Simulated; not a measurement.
Consider SiC in the wurtzite structure (space group P6_3mc, No. 186).

```
SiC
1.0
    3.07595     0.00000     0.00000
   -1.53798     2.66385     0.00000
    0.00000     0.00000     5.04778
Si C
2 2
Direct
  0.33333   0.66667   0.99959
  0.66667   0.33333   0.49959
  0.33333   0.66667   0.37541
  0.66667   0.33333   0.87541
```

Cartesian axes are those of the cell as printed.

Method: PBEsol (plane waves to 420 eV, PAW, no spin-orbit coupling).

Base values:

| Property | Result |
|---|---|
| Hole masses (two bands, degenerate at Γ) | 1.5 mₑ along c for both; 0.32 mₑ and 2.5 mₑ across |
| Electron mass | 0.26 mₑ along c, 0.43 mₑ across (at K) |

Modification: the cell is compressed by 3.00 % along z with no lateral relaxation; the atoms relax in the strained cell.

**Question.** How does this affect the hole mass and electron mass?

**Answer.** The valence band top at Γ changes from the degenerate pair to a single band, with a hole mass of 0.23 mₑ along z (from 1.5 mₑ) and 2.2 mₑ across (from 0.32 mₑ and 2.5 mₑ); the electron mass changes from 0.26 mₑ along c, 0.43 mₑ across (at K) to 0.25 mₑ along z, 0.43 mₑ across (at K).

The levels and masses belong to the bands next to the band gap. Effective masses come from finite differences of ±0.01 Å⁻¹. Stability against distortions was not tested.

The program is a first-principles code.
